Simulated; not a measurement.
A structure of fcc Pb (0 0 1) on cubic ZrO2 (0 0 1) (film strained to the substrate, started from cuts of the bulks and a machine-learned relaxation; slabs O10Zr6 and Pb4, which can lie off the formulas) off equilibrium:

```
CELL_PARAMETERS angstrom
      3.61756     0.00000    -0.01265
      0.00000     3.61756    -0.02059
      1.71791     0.15477    25.08396
ATOMIC_POSITIONS crystal
  O  0.43752 0.00144 0.09894
  O  0.94478 0.50385 0.08304
  O  0.34339 0.98634 0.30985
  O  0.85210 0.48651 0.29098
  O  0.89970 0.49244 0.18711
  O  0.39183 0.99102 0.20484
  O  0.24740 0.99638 0.51889
  O  0.75547 0.49768 0.50150
  O  0.80436 0.48897 0.39576
  O  0.29631 0.99029 0.41400
  Zr 0.91756 0.99189 0.14288
  Zr 0.46371 0.50469 0.04079
  Zr 0.82387 0.98906 0.35273
  Zr 0.37149 0.49076 0.24766
  Zr 0.73003 0.00438 0.55961
  Zr 0.27478 0.49039 0.45747
  Pb 0.03557 0.14396 0.75772
  Pb 0.56648 0.52283 0.65719
  Pb 0.99594 0.09585 0.95505
  Pb 0.49828 0.66192 0.85617
```

All values below come from PBE (plane waves to 420 eV, PAW). No spin–orbit coupling; the runs are not spin-polarised. Its k-point mesh 9×9×1, Fermi–Dirac width 0.05 eV.

Task: What forces act on the atoms (eV/Å, in the order given), and what is the pressure?

Result: 
| atom | Fx | Fy | Fz |
|---|---|---|---|
| O1 | 0.012 | 0.097 | -0.106 |
| O2 | -0.017 | 0.029 | -0.127 |
| O3 | -0.001 | 0.006 | 0.175 |
| O4 | -0.004 | 0.007 | -0.146 |
| O5 | -0.008 | 0.027 | -0.434 |
| O6 | -0.003 | -0.002 | -0.018 |
| O7 | 0.162 | 0.106 | 0.382 |
| O8 | 0.023 | -0.024 | -0.017 |
| O9 | 0.008 | 0.012 | 0.029 |
| O10 | -0.010 | 0.018 | 0.458 |
| Zr11 | 0.002 | -0.011 | 0.153 |
| Zr12 | 0.007 | 0.144 | 0.934 |
| Zr13 | 0.003 | 0.009 | -0.224 |
| Zr14 | 0.002 | 0.014 | 0.151 |
| Zr15 | -0.042 | -0.111 | -1.099 |
| Zr16 | 0.016 | -0.010 | -0.107 |
| Pb17 | 0.080 | 0.056 | 0.113 |
| Pb18 | -0.183 | 0.001 | 0.157 |
| Pb19 | -0.006 | -0.330 | -0.114 |
| Pb20 | -0.042 | -0.037 | -0.159 |

Pressure: -1.12 GPa.
